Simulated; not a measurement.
Start of a relaxation of bcc V (0 0 1) on 3C silicon carbide (0 0 1) (film strained to the substrate, started from cuts of the bulks and a machine-learned relaxation), prepared with a machine-learned potential:

```yaml
crystal:
  lattice:
    - [3.09713, 0.00000, 0.06695]
    - [0.00000, 3.09713, -0.02035]
    - [1.11310, 0.08387, 23.28439]
  atoms:
    - { symbol: C, position: [0.98510, 0.56039, 0.12135] }
    - { symbol: C, position: [0.52101, 0.05689, 0.02454] }
    - { symbol: C, position: [0.88102, 0.56252, 0.30963] }
    - { symbol: C, position: [0.43285, 0.06001, 0.21543] }
    - { symbol: C, position: [0.77392, 0.57329, 0.50450] }
    - { symbol: C, position: [0.33201, 0.06757, 0.40388] }
    - { symbol: Si, position: [0.95808, 0.06110, 0.16825] }
    - { symbol: Si, position: [0.51313, 0.56118, 0.07282] }
    - { symbol: Si, position: [0.85785, 0.06386, 0.35568] }
    - { symbol: Si, position: [0.40571, 0.56098, 0.26192] }
    - { symbol: Si, position: [0.30507, 0.56946, 0.44931] }
    - { symbol: V, position: [0.71939, 0.57941, 0.59316] }
    - { symbol: V, position: [0.25159, 0.07368, 0.52928] }
    - { symbol: V, position: [0.63319, 0.58694, 0.71647] }
    - { symbol: V, position: [0.17962, 0.08432, 0.65435] }
    - { symbol: V, position: [0.54273, 0.57837, 0.84078] }
    - { symbol: V, position: [0.08653, 0.08544, 0.77839] }
    - { symbol: V, position: [0.47241, 0.51384, 0.96754] }
    - { symbol: V, position: [0.00394, 0.06170, 0.90174] }
```

Level of theory: PBE (plane waves to 420 eV, PAW). Spin–orbit coupling is left out; the runs are not spin-polarised. Its k-point mesh 10×10×1, Fermi–Dirac width 0.05 eV.

Held fixed: cell quantities a, b, gamma; free forces relaxed under 0.04 eV/Å.

### Question
What does it relax into, and how much energy is released?

### Answer
The energy falls by 1.261 eV, and the end has space group P1.

```yaml
crystal:
  lattice:
    - [3.09334, 0.00053, 0.16720]
    - [-0.00030, 3.09717, -0.01233]
    - [1.86922, 0.14291, 23.10932]
  atoms:
    - { symbol: C, position: [0.13576, 0.56842, 0.11364] }
    - { symbol: C, position: [0.73885, 0.07176, 0.01143] }
    - { symbol: C, position: [0.94421, 0.56562, 0.30391] }
    - { symbol: C, position: [0.54002, 0.06695, 0.20864] }
    - { symbol: C, position: [0.74356, 0.56270, 0.50108] }
    - { symbol: C, position: [0.34849, 0.06420, 0.39891] }
    - { symbol: Si, position: [0.08780, 0.06755, 0.16119] }
    - { symbol: Si, position: [0.68463, 0.56589, 0.06516] }
    - { symbol: Si, position: [0.89646, 0.06489, 0.35137] }
    - { symbol: Si, position: [0.49211, 0.56624, 0.25628] }
    - { symbol: Si, position: [0.30309, 0.56347, 0.44739] }
    - { symbol: V, position: [0.64917, 0.56113, 0.59911] }
    - { symbol: V, position: [0.17140, 0.06204, 0.53642] }
    - { symbol: V, position: [0.53471, 0.55870, 0.72511] }
    - { symbol: V, position: [0.09806, 0.06002, 0.66159] }
    - { symbol: V, position: [0.40342, 0.55798, 0.85092] }
    - { symbol: V, position: [0.96984, 0.05755, 0.78741] }
    - { symbol: V, position: [0.27458, 0.60718, 0.97609] }
    - { symbol: V, position: [0.83899, 0.06863, 0.91338] }
```
